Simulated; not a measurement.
**AlB2: response to strain**

Take AlB2 (space group P6/mmm, No. 191; a = 3.007 Å, c = 3.291 Å; relaxed with 0.1 eV smearing) as the base. Axes: x lies along a and z along c of the hexagonal cell.

Strains are applied to the cell and any free atomic positions relax; under biaxial strain the out-of-plane vector relaxes too; under stress the whole cell relaxes.

Calculations: PBE, without spin-orbit coupling.

Notes on the quantities. pressure: mean of the normal stresses, compression positive.

| variant | pressure | shortest interatomic distance |
|---|---|---|
| base | 0.0 GPa | 1.736 Å |
| biaxial strain +1.49 %, plane normal [001], relaxed out of plane | -6.1 GPa | 1.762 Å |
| biaxial strain +3.77 %, plane normal [001], relaxed out of plane | -14.0 GPa | 1.802 Å |
| biaxial strain +4.02 %, plane normal [001], relaxed out of plane | -14.7 GPa | 1.806 Å |
| isotropic strain +4.33 % | -18.9 GPa | 1.811 Å |
| uniaxial strain ε_yy = −3.38 % | 8.2 GPa | 1.686 Å |
| uniaxial stress, 2 GPa tension along z | – | 1.736 Å |

Beyond what the load breaks, stability against distortions was not tested. All final runs are without spin polarisation. An odd electron count without spin: AlB2.
